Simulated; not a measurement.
The slab is Si(111) 1x1 surface, 6 top atoms, 3 bilayers, bottom bilayer H-capped and fixed, every top atom capped by H; cell 11.5 x 6.6 Å; one H replaced by OH; about 7 Å thick over the host's atoms, 18 atoms held. Level of theory: PBE-D3(BJ) (plane waves to 420 eV, PAW). Sampling: 1x2x1 k points. The slab states were run without spin polarisation. Slab thickness, cell and mesh are as stated and are not converged limits. Each barrier is the saddle point's height over the relaxed start (climbing-image NEB, finished by a saddle search where needed); no vibrational corrections are included. A partial Hessian shows a single imaginary mode at the top, within the atoms moved. The ends were relaxed from one prepared geometry each.

Consider this step: TMA exchanges a ligand with a surface O-H group and alkane forms.

Start:

```
atom    x (Å)  y (Å)   z (Å)
------  -----  -----  ------
Si(17)  5.745  3.369   9.464
O(47)   5.679  3.536  11.179
H(48)   5.493  4.454  11.462
Al(a0)  5.983  2.851  13.117
C(a1)   7.746  1.950  13.070
H(a2)   8.464  2.458  13.733
H(a3)   7.691  0.900  13.393
H(a4)   8.200  1.954  12.068
C(a5)   4.350  1.779  13.408
H(a6)   4.292  1.425  14.450
H(a7)   3.429  2.350  13.212
H(a8)   4.319  0.877  12.779
C(a9)   5.961  4.733  13.773
H(a10)  5.995  4.739  14.875
H(a11)  6.833  5.320  13.442
H(a12)  5.058  5.314  13.517
```

End:

```csv
atom,x (Å),y (Å),z (Å)
Si(17),5.751,3.341,9.530
O(47),5.750,3.332,11.168
H(48),5.781,5.377,12.786
Al(a0),5.767,2.726,12.775
C(a1),7.525,2.342,13.537
H(a2),8.205,3.198,13.406
H(a3),7.488,2.093,14.607
H(a4),7.989,1.493,13.011
C(a5),4.017,2.365,13.569
H(a6),4.059,2.169,14.650
H(a7),3.332,3.208,13.400
H(a8),3.553,1.489,13.089
C(a9),5.890,5.588,13.858
H(a10),5.655,4.707,14.471
H(a11),6.919,5.901,14.061
H(a12),5.189,6.383,14.131
```

Task: Give the geometry at the top of the path.

Result: 
| atom | x (Å) | y (Å) | z (Å) |
|---|---|---|---|
| Si(17) | 5.75 | 3.35 | 9.49 |
| O(47) | 5.75 | 3.37 | 11.18 |
| H(48) | 5.78 | 4.27 | 11.86 |
| Al(a0) | 5.77 | 2.82 | 13.03 |
| C(a1) | 7.48 | 1.99 | 13.49 |
| H(a2) | 8.34 | 2.56 | 13.09 |
| H(a3) | 7.62 | 1.91 | 14.58 |
| H(a4) | 7.56 | 0.97 | 13.10 |
| C(a5) | 4.02 | 2.05 | 13.50 |
| H(a6) | 3.91 | 1.91 | 14.58 |
| H(a7) | 3.19 | 2.69 | 13.17 |
| H(a8) | 3.87 | 1.07 | 13.04 |
| C(a9) | 5.84 | 4.91 | 13.30 |
| H(a10) | 5.53 | 4.78 | 14.35 |
| H(a11) | 6.85 | 5.34 | 13.33 |
| H(a12) | 5.14 | 5.67 | 12.92 |
It lies 0.18 eV over the start.

Here TMA is trimethylaluminium monomer, Al(CH3)3.
